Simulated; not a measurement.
The reference is HfO$_{2}$ in the fluorite structure (space group Fm-3m, No. 225; a = 5.098 Å). Axes: x, y, z lie along the cube axes.

All numbers come from PBE (PAW; 420 eV plane waves; no spin-orbit coupling).

Before the change:

| Item | Value |
|---|---|
| Band gap | 3.75 eV |

One thing is altered: tensor shear ε_xy = +1.14 % (engineering shear γ = 0.0228); the atoms relax in the strained cell.

Task: What happens to the energy relative to the base, stress and band gap?

Result: The energy rises by 1.2 meV/atom; the stress (xx, yy, zz, yz, xz, xy; compression positive) is (0.08, 0.08, 0.06, 0.00, 0.00, -1.48) GPa; the band gap stays 3.75 eV.

With Hf present, leaving out spin-orbit coupling can change the band edges. No phonon test of stability was made. This is not the structure that HfO2 has at room temperature and ambient pressure.
